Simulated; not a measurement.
The parent structure is BeSe in the zinc blende structure (space group F-43m, No. 216; a = 5.1289 Å).

Perturbation: a negative pressure, −1 GPa.

Levels (PAW): PBEsol (420 eV, scalar-relativistic without spin-orbit coupling); r2SCAN (500 eV, without spin-orbit coupling); HSE06 (420 eV, no spin-orbit coupling).

One geometry, relaxed with PBEsol, under each level:

Notes on the quantities. hole mass: degenerate bands, along [100].

```json
[
 {"level": "PBEsol", "band gap": "2.49 eV", "lowest conduction level above the VBM at special points": "X 2.49 eV; K 3.65 eV; U 3.65 eV; Γ 4.19 eV", "electron mass": "0.82 mₑ along k, 0.26 mₑ across (at X)", "hole mass": "0.23, 0.47, 0.47 mₑ (at Γ)", "pressure": "-0.99 GPa"},
 {"level": "r2SCAN", "band gap": "[?]", "lowest conduction level above the VBM at special points": "[?]", "electron mass": "[?]", "hole mass": "[?]", "pressure": "[?]"},
 {"level": "HSE06", "band gap": "3.47 eV", "lowest conduction level above the VBM at special points": "X 3.47 eV; K 4.66 eV; U 4.66 eV; Γ 5.42 eV", "electron mass": "–", "hole mass": "–", "pressure": "–"}
]
```

### Question
Give the withheld r2SCAN results.

### Answer

- r2SCAN, band gap: 3.11 eV
- r2SCAN, lowest conduction level above the VBM at special points: X 3.11 eV; K 4.26 eV; U 4.26 eV; Γ 5.09 eV
- r2SCAN, electron mass: 0.84 mₑ along k, 0.26 mₑ across (at X)
- r2SCAN, hole mass: 0.25, 0.48, 0.48 mₑ (at Γ)
- r2SCAN, pressure: 0.53 GPa

Single points use the geometry relaxed with PBEsol. Their cutoffs differ, which shifts pressures a little. HSE06 gaps are upper bounds (no full band path). Load acts through the strain it causes; cell and atoms are relaxed under it. Masses are band curvatures over ±0.01 Å⁻¹ around the edge. Along k means along the line from Γ to the band edge. Whether these cells are dynamically stable was not tested.
